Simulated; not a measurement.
A set of related cells and their net magnetic moment of the cell.

Cell A: CsCrNi(CN)6 (F-43m), 15 atoms in the cell; this is a structure built by hand that this text hasn't matched to a measured one; spin state with PBE: parallel moments, k-point mesh 6×6×6 on the run's own vectors.
```yaml
crystal:
  lattice:
    - [0.00000, 5.25501, 5.25501]
    - [5.25501, 0.00000, 5.25501]
    - [5.25501, 5.25501, 0.00000]
  atoms:
    - { symbol: Ni, position: [0.00000, 0.00000, 0.00000] }
    - { symbol: Cr, position: [0.50000, 0.50000, 0.50000] }
    - { symbol: Cs, position: [0.75000, 0.75000, 0.75000] }
    - { symbol: N, position: [0.19470, 0.80530, 0.19470] }
    - { symbol: C, position: [0.30594, 0.69406, 0.30594] }
    - { symbol: N, position: [0.80530, 0.19470, 0.80530] }
    - { symbol: C, position: [0.69406, 0.30594, 0.69406] }
    - { symbol: N, position: [0.80530, 0.19470, 0.19470] }
    - { symbol: C, position: [0.69406, 0.30594, 0.30594] }
    - { symbol: N, position: [0.19470, 0.80530, 0.80530] }
    - { symbol: C, position: [0.30594, 0.69406, 0.69406] }
    - { symbol: N, position: [0.80530, 0.80530, 0.19470] }
    - { symbol: C, position: [0.69406, 0.69406, 0.30594] }
    - { symbol: N, position: [0.19470, 0.19470, 0.80530] }
    - { symbol: C, position: [0.30594, 0.30594, 0.69406] }
```

Cell B: CsCrNi(CN)6 (F-43m), 15 atoms in the cell; this is a structure built by hand that this text hasn't matched to a measured one; spin state with PBE: moments up on 1 and down on 1 atoms, k-point mesh 6×6×6 on the run's own vectors.
```xyz
15
Lattice="0.0000 5.2653 5.2653 5.2653 0.0000 5.2653 5.2653 5.2653 0.0000" Properties=species:S:1:pos:R:3 pbc="T T T"
Ni     0.0000     0.0000     0.0000
Cr     5.2653     5.2653     5.2653
Cs     7.8979     7.8979     7.8979
N      5.2653     2.0537     5.2653
C      5.2653     3.2220     5.2653
N      5.2653     8.4768     5.2653
C      5.2653     7.3085     5.2653
N      2.0537     5.2653     5.2653
C      3.2220     5.2653     5.2653
N      8.4768     5.2653     5.2653
C      7.3085     5.2653     5.2653
N      5.2653     5.2653     8.4768
C      5.2653     5.2653     7.3085
N      5.2653     5.2653     2.0537
C      5.2653     5.2653     3.2220
```
Directions of the spins with PBE, in the order of the atoms (0 for none): - + 0 0 0 0 0 0 0 0 0 0 0 0 0.

Computed with an electronic-structure code (plane waves, PAW), the program's default PAW set, cutoff 420 eV, 500 eV for r2SCAN. The structures are at rest with PBE; other levels are single points on them. HSE06 runs on coarser k-point meshes. Neutral cells; Fermi-Dirac smearing of at most 0.05 eV in the solids, energies taken to zero width. The lattices are those relaxed with PBE, so at other levels the solids can be strained. Cells are local rest points, mostly with their start's symmetry. The runs are scalar-relativistic, without spin-orbit coupling. The d electrons get no Hubbard U. No search over spin orders was made beyond those shown. A dispersion term ran beside these levels; it doesn't touch the electrons. Collinear spins.

Values (μB):

| cell | PBE | r2SCAN | HSE06 |
|---|---|---|---|
| A | 5.00 | 5.00 | 5.00 |
| B | 1.00 | 1.00 | 1.00 |

With PBE the value of A exceeds that of B by 4 μB. With r2SCAN the value of A exceeds that of B by 4 μB. With HSE06 the value of A exceeds that of B by 4 μB.

The program is a quantum-chemistry and plane-wave code.
